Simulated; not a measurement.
Starting structure for a constructed model of the (111) surface of fcc Au, a layer of In in place of the third plane (bottom of the slab: a bare face, its two planes held).

```yaml
crystal:
  lattice:
    - [2.93959, 0.00000, 0.00000]
    - [-1.46980, 2.54576, 0.00000]
    - [0.00000, 0.00000, 28.50000]
  atoms:
    - { symbol: Au, position: [0.33333, 0.66667, 0.28820] }
    - { symbol: Au, position: [0.66667, 0.33333, 0.37241] }
    - { symbol: Au, position: [0.00000, 0.00000, 0.45663] }
    - { symbol: In, position: [0.33333, 0.66667, 0.54211] }
    - { symbol: Au, position: [0.66667, 0.33333, 0.62759] }
    - { symbol: Au, position: [0.00000, 0.00000, 0.71180] }
```

Method: PBE (plane waves to 420 eV, PAW).

Set-up: 6 atoms, 12.1 Å thick at the start; mesh 15x15x1; 0.1 eV smearing; dipole correction on; 2 atoms held, the rest relaxed; held to the start's symmetry, so lower structures may exist; no spin, no spin-orbit, no U. Held atoms (counted from 1): 1, 2.

Question: Which atoms move most when this structure relaxes, how far, and what energy is gained?

Answer: the energy falls by 0.068 eV. In PBE it lies 0.13 eV a 1x1 cell over the lowest computed structure of the same composition (a layer of In in place of the second plane). Moves over a fifth of the largest (Å, atoms counted from 1):

```csv
atom,Δx,Δy,Δz
Au6,0.00,0.00,0.51
Au5,0.00,0.00,0.42
In4,0.00,0.00,0.25
```

Path of the relaxation:

```tsv
step	E − E_final (eV)	largest force component (eV/Å)
1	0.068	0.239
2	0.030	0.186
3	0.004	0.044
4	0.000	0.009
```
